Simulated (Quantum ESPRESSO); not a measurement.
Worked example: self-consistent single point of CoGa (P1, 2 atoms in the cell) in Quantum ESPRESSO.

Computed with PBE, GBRV 1.5 ultrasoft (PBE) pseudopotentials (plane waves; Quantum ESPRESSO).

```xyz
2
Lattice="2.8800 0.0000 0.0000 0.0000 2.8800 0.0000 0.0000 0.0000 2.8800" Properties=species:S:1:pos:R:3 pbc="T T T"
Ga     1.4374     1.4659     1.4015
Co     0.0026    -0.0259     0.0385
```

Reference input (self-consistent single point, DFT, PBE, plane waves, GBRV 1.5 ultrasoft (PBE) pseudopotentials): ecutwfc = 50 Ry; ecutrho = 400 Ry; occupations = smearing; smearing = gaussian; degauss = 0.0073499 Ry; potentials = {Ga: ga_pbe_v1.4.uspp.F.UPF, Co: co_pbe_v1.2.uspp.F.UPF}; K_POINTS = automatic 9 9 9 1 1 1; conv_thr = 1e-10 Ry. This run's input differs from it in these lines:

```diff
@@ -14,5 +14,3 @@
  ecutrho = 400
- occupations = 'smearing'
- smearing = 'gaussian'
- degauss = 0.0073499
+ occupations = 'tetrahedra'
 /
```

The program printed (abridged):

```
     Self-consistent Calculation

     iteration #  1     ecut=    50.00 Ry     beta= 0.70

---- Real-time Memory Report at c_bands before calling an iterative solver
           173 MiB given to the printing process from OS
           138 MiB allocation reported by mallinfo(arena+hblkhd)
------------------

     total energy              =    -705.34998465 Ry
     estimated scf accuracy    <      14.32355287 Ry

     iteration #  2     ecut=    50.00 Ry     beta= 0.70

---- Real-time Memory Report at c_bands before calling an iterative solver
           237 MiB given to the printing process from OS
   [... lines left out ...]

---- Real-time Memory Report at c_bands before calling an iterative solver
           239 MiB given to the printing process from OS
           147 MiB allocation reported by mallinfo(arena+hblkhd)
------------------

     total energy              =    -713.86560401 Ry
     estimated scf accuracy    <          5.5E-09 Ry

     iteration # 12     ecut=    50.00 Ry     beta= 0.70

---- Real-time Memory Report at c_bands before calling an iterative solver
           239 MiB given to the printing process from OS
           147 MiB allocation reported by mallinfo(arena+hblkhd)
------------------
     End of self-consistent calculation

     the Fermi energy is    17.9667 ev

!    total energy              =    -713.86560410 Ry
     estimated scf accuracy    <          4.3E-11 Ry

     convergence has been achieved in  12 iterations

     Forces acting on atoms (cartesian axes, Ry/au):

     atom    1 type  1   force =     0.00129503   -0.01266292    0.01852400
     atom    2 type  2   force =    -0.00129503    0.01266292   -0.01852400

     Total force =     0.031786     Total SCF correction =     0.000002

          total   stress  (Ry/bohr**3)                   (kbar)     P=        3.22
   0.00003467  -0.00000248   0.00000410            5.10       -0.36        0.60
  -0.00000248   0.00002251  -0.00004949           -0.36        3.31       -7.28
   0.00000410  -0.00004949   0.00000847            0.60       -7.28        1.25

   JOB DONE.
```

The run converged in 12 iterations. Against the reference run the free energy goes up by 2.3 meV/atom, the pressure hardly changes (0.37 to 0.32 GPa) and the largest force hardly changes (0.583 to 0.578 eV/Å).

The starting cell has typed, rounded lattice constants, without a prior relaxation at this level. Its atoms were displaced at random from the sites of space group no. 221. Spin polarisation is off.

Cost on one core of a shared machine: roughly 2 min.
